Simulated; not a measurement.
Defect: Sc-vacancy pair (Sc on one host In site, one In site vacant) in zinc-blende InP, charge state -3. The step: one In atom jumps into the vacancy from a nearby In site (Sc-vacancy distance between ideal sites 4.21 Å throughout); the atom moves 3.98 Å along (0.47, 0.47, 0.00) of the unit cell; the moving atom starts with neighbours P at 2.53, 3 P at 2.61 Å and ends with P at 2.54, 3 P at 2.62 Å. A PBE band (plane-wave PAW, one k-point at (0.250, 0.250, 0.250), 64 host sites, 72 SCF runs with any check of the saddle's order, static, no finite-size correction) gives a forward barrier of 1.42 eV. The saddle point's order was not checked. The charge state is imposed; whether it is stable for some Fermi level was not computed. Forms of the defect that were not tried may lie lower.

Single points at the band's start and saddle point can refine it. Rough cost of one point, in units of the band's mean SCF on the same machine:

```csv
Level,Cost of one point
"PBE, a 2×2×2 k-point mesh shifted by half a step",about 4
"r2SCAN at 500 eV, one k-point at (0.250, 0.250, 0.250)",about 3
```

Question: Which of these move the barrier by more than 0.1 eV, and how far does each move it?

Answer: PBE, a 2×2×2 k-point mesh shifted by half a step: +0.05 eV; r2SCAN at 500 eV, one k-point at (0.250, 0.250, 0.250): +0.16 eV. Each functional is compared with PBE at the same k-points.

The program is a first-principles code.
